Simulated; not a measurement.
A periodic model of molten Ti20O39: The frame is taken from the liquid, at a set temperature of 2600 K (mean kinetic temperature of the stretch 2510 K), run with the CHGNet potential and a short-range wall. O atoms were pushed apart under 1.9 Å during the dynamics, to hinder bonds among them. The volume is set by the preparation, not predicted. It is a model cell: composition and starting density were chosen by hand, and all elements were melted together. Formal charges leave 2 electrons over. Levels lie close to the Fermi energy in this frame, and no moments were tried. The stretch lasted under a few ps.

```
Ti20O39
1.0
    9.14705     0.00000     0.00000
    0.00000     9.14705     0.00000
    0.00000     0.00000     9.14705
Ti O
20 39
Cartesian
  2.68630   1.49062   6.86039
  4.56252   7.19602   4.63963
  5.73300   0.94074   8.18435
  2.21624   4.80930   5.94930
  8.77841   7.92702   7.52645
  3.37202   2.79472   1.47261
  6.34016   6.11738   7.68107
  0.54722   4.03868   2.92245
  1.61334   0.76610   3.44791
  5.99115   3.65992   3.41257
  7.93362   9.14310   1.67694
  1.84726   9.07231   0.44617
  6.60667   3.36467   0.57346
  6.38355   0.68608   4.77906
  0.77067   6.97281   4.43916
  3.21403   6.90724   7.74510
  5.25278   3.34541   6.13007
  5.15752   7.24078   0.90828
  7.30092   6.07046   2.79236
  0.48952   4.71751   8.33435
  7.21160   9.10615   3.22879
  2.70475   1.83468   0.17861
  2.72737   6.62839   5.54782
  6.61265   6.24881   4.38684
  7.64763   4.11646   2.88545
  4.64081   9.05172   4.73502
  6.78023   2.50848   4.63214
  3.18330   1.48959   2.94862
  0.56649   3.77371   6.97522
  7.02741   7.52009   1.37418
  8.94107   6.40534   2.97443
  2.99345   8.70357   7.35132
  4.72708   7.00216   2.65814
  0.75354   9.04417   1.83497
  4.62858   8.99095   0.50365
  6.71319   4.32201   6.73848
  6.93940   0.52798   6.41682
  4.82084   5.66704   8.69047
  5.42277   2.73801   8.47373
  5.54977   2.58751   2.08945
  9.01512   7.61277   5.67573
  2.25225   5.03581   7.75458
  0.35460   0.07902   8.24862
  4.70439   4.41005   4.78337
  7.47761   1.21588   0.33599
  0.35197   2.24127   3.06195
  6.13621   4.90909   1.51039
  2.43324   7.29992   0.20796
  1.52607   1.09993   5.53430
  1.18635   4.27093   1.26124
  7.83152   3.87305   8.79670
  0.00795   6.35166   8.28044
  3.31913   3.22248   6.36649
  5.12623   6.79961   6.19987
  3.35870   4.42507   2.07490
  7.15262   7.71383   8.00748
  4.51694   1.54989   6.67868
  1.56582   4.71009   4.28450
  1.81631   8.12698   3.84771
```

Level of theory: PBE, scalar-relativistic without spin-orbit coupling (plane waves to 420 eV, PAW). Sampling: the zone centre alone; Fermi-Dirac width 0.1 eV; no spin polarisation. One k-point is coarse where levels lie close to the Fermi energy, as here: forces can move by some tenths of an eV/Å on a denser mesh.

Question: What static pressure (without the ions' kinetic part) does the frame have on this sampling and cutoff?

Answer: 4.63 GPa

Question: Give the DFT forces beside those of the CHGNet potential, and the mean absolute difference of the components.

Answer: 
```csv
atom,Fx,Fy,Fz,Fx CHGNet,Fy CHGNet,Fz CHGNet
Ti1,-1.66,-1.12,-0.38,-1.62,-1.27,-0.22
Ti2,-0.40,0.67,-2.70,-0.54,0.91,-2.84
Ti3,0.16,-0.74,0.05,0.30,-0.39,-0.33
Ti4,1.53,-3.36,1.15,1.35,-2.87,1.06
Ti5,0.56,-1.01,-3.72,0.14,-1.60,-3.95
Ti6,2.67,2.63,4.54,3.49,1.86,5.19
Ti7,-1.71,-3.47,-2.87,-1.57,-3.20,-2.71
Ti8,-1.35,-1.14,-2.86,-1.10,-0.88,-2.21
Ti9,0.50,3.61,2.20,0.77,3.00,1.97
Ti10,-2.20,1.25,-0.51,-1.83,1.42,-0.10
Ti11,0.01,0.35,-2.49,0.21,0.55,-2.40
Ti12,2.31,0.27,-3.61,2.03,0.37,-3.43
Ti13,-1.67,-0.96,3.08,-2.08,-1.15,2.92
Ti14,-1.08,-0.53,0.08,-1.37,-0.45,-0.25
Ti15,2.42,-4.19,-0.71,2.55,-4.32,-0.44
Ti16,0.38,0.30,-0.37,0.27,0.06,-0.86
Ti17,1.46,0.48,1.11,1.58,0.28,0.61
Ti18,-0.79,-0.01,2.92,-0.47,-0.34,2.57
Ti19,-5.24,-0.44,-1.34,-6.03,-0.89,-0.98
Ti20,0.44,-3.82,5.04,0.03,-3.78,5.21
O21,-0.04,1.05,2.51,-0.06,1.05,2.25
O22,-2.62,-2.83,-3.76,-2.84,-2.68,-4.24
O23,-0.42,-0.91,0.91,-0.12,-0.90,0.98
O24,-0.44,0.42,-0.83,-0.05,0.63,-1.07
O25,4.02,0.29,0.73,3.79,0.55,0.61
O26,1.45,-1.36,-0.67,1.29,-1.23,-0.50
O27,-2.16,-0.18,1.01,-1.94,-0.29,1.16
O28,-1.77,-0.16,-0.55,-1.72,0.10,-0.51
O29,-0.06,-1.32,-4.28,0.15,-1.73,-4.70
O30,0.19,-0.20,-0.61,-0.06,-0.26,-0.82
O31,4.07,0.26,-0.06,4.59,0.28,-0.30
O32,-0.28,0.29,0.41,-0.16,-0.01,0.52
O33,-0.34,0.35,-0.61,-0.22,0.44,-0.86
O34,-1.29,0.21,0.54,-1.25,0.06,0.46
O35,1.80,-0.30,-1.65,1.61,-0.35,-1.35
O36,-2.10,2.01,0.20,-1.99,1.93,0.42
O37,-0.13,-0.08,1.37,0.13,-0.32,1.87
O38,0.24,2.91,-1.14,0.16,3.11,-0.94
O39,-0.62,-0.63,-0.23,-0.93,-0.70,-0.43
O40,-1.49,-1.67,0.33,-2.00,-2.19,0.07
O41,-1.80,1.19,2.19,-2.02,1.53,2.40
O42,2.67,3.40,1.10,2.85,3.68,1.53
O43,3.25,2.92,3.08,3.61,3.46,3.10
O44,0.71,-0.77,-1.08,0.35,-0.54,-1.19
O45,-1.91,-0.23,0.88,-1.98,-0.52,0.94
O46,1.16,-1.08,0.38,1.02,-0.88,0.28
O47,-0.38,1.95,0.04,-0.25,2.09,0.08
O48,0.10,0.40,0.63,-0.04,0.27,0.83
O49,1.35,0.47,-0.71,1.26,0.50,-0.71
O50,-2.03,-0.27,-0.29,-1.33,-0.26,-0.66
O51,4.36,2.10,-1.46,5.21,2.45,-1.71
O52,-0.74,2.21,-0.20,-0.85,2.45,0.09
O53,-2.40,2.71,-0.23,-2.33,2.66,-0.48
O54,1.30,-0.61,4.91,1.30,-0.84,5.53
O55,0.84,-2.04,-0.59,-0.28,-1.34,-0.69
O56,-4.29,0.35,0.82,-4.19,0.14,1.02
O57,2.97,-2.54,0.04,2.85,-2.42,0.40
O58,-1.27,1.10,-0.40,-1.45,0.81,-0.63
O59,1.75,1.81,-1.35,1.79,2.01,-1.57
```
(forces in eV/Å)
Mean absolute difference 0.246 eV/Å against an r.m.s. DFT component of 1.88 eV/Å.
